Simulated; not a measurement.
AgI (Fm-3m, No. 225; start mp-22919; rock salt, the high-pressure phase; at ambient conditions AgI is wurtzite or zinc blende), treated with PBE0 form with 35 % exact exchange (plane waves, PAW).

Settings: plane-wave cutoff 460 eV, 8×8×8 k mesh, Fermi–Dirac smearing 0.01 eV, no spin polarisation, scalar-relativistic PAW data made under PBE.

Cell (relaxed with PBEsol):

```xyz
2
Lattice="0.0000 2.9926 2.9926 2.9926 0.0000 2.9926 2.9926 2.9926 0.0000" Properties=species:S:1:pos:R:3 pbc="T T T"
Ag     0.0000     0.0000     0.0000
I      2.9926     2.9926     2.9926
```

Question: Predict the band gap and smallest direct gap on the k points sampled.

Answer: 
* **band gap**: 3.02 eV (on the SCF k mesh)
* **smallest direct gap on the k points sampled**: 5.13 eV

Note: cell and atoms aren't relaxed at this level (pressure 3.5 GPa).

Spin–orbit coupling is not included; with these elements it can move the gap by several tenths of an eV or more.

The computed numbers hold no vibrational or temperature effects.
